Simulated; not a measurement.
# Point defect H interstitial started at a bond centre in rock-salt PbS

These are PBE, PAW (plane waves to 420 eV) values and carry that method's errors. Cell: 64 sites, 2×2×2 repeats of a cell of 8 atoms; final energies on a 2×2×2 shifted mesh. Site at the start: bond centre of Pb and S, 3.00 Å. Finite-size correction: monopole term and site-potential alignment. Dielectric constants: PBE linear response of the host. Host gap at this level: 0.49 eV. A cell of this size leaves errors of a few tenths of an eV.  Spin–orbit coupling is left out, which matters for these heavy elements. Each state is the lowest found from its start.

Formation energies E_f are given with the Fermi level at the valence-band maximum. Chemical conditions: S-rich (Δμ(H) = -0.15 eV, bounded by H2S molecule; only phases computed here count, gases as isolated molecules at 0 K). Reference phases: H: H2 molecule in a box.

The name describes the start; the neighbours show where the atoms ended.

Charges with a result: +1, 0, −1. Others weren't obtained, and one of them could lie lower, also by skipping a charge.

| charge | moment (μB) | point group | largest move off a lattice site (Å) | neighbours of the last H atom of the defect at the end (Å) | image correction with alignment (eV) | E_f, S-rich (eV) |
|---|---|---|---|---|---|---|
| +1 | not spin-polarised | Cs | 0.29 | S 1.36, Pb 2.58, Pb 2.59, S 2.88, Pb 3.14 | 0.04 | 0.71 |
| 0† | quenched | – | 0.26 | S 1.38, Pb 2.70, Pb 2.70, Pb 2.72, S 3.06, S 3.09, S 3.09 | 0.00 | – |
| −1† | not spin-polarised | – | 0.31 | S 1.40, Pb 2.69, Pb 2.71, Pb 2.73, S 3.00, S 3.02, S 3.05 | -0.01 | – |

† Not settled in this cell, so no formation energy or level is given: charge 0: a level filled in part, carriers not clearly localised, level within 0.1 eV of a band edge or past it; charge −1: a level filled in part, carriers not clearly localised, level within 0.1 eV of a band edge or past it.

Point groups are those of the whole cell at tolerances of 0.03 and 0.1 Å ("near" where only the looser one holds); none is given for unsettled states.

Starting moments that weren't kept: charge 0 began with 1 μB and ended with 0.0.

No other site or start that was run ended lower by more than 0.1 eV.

Flagged in the runs: a strain field that reaches the edge of the cell.
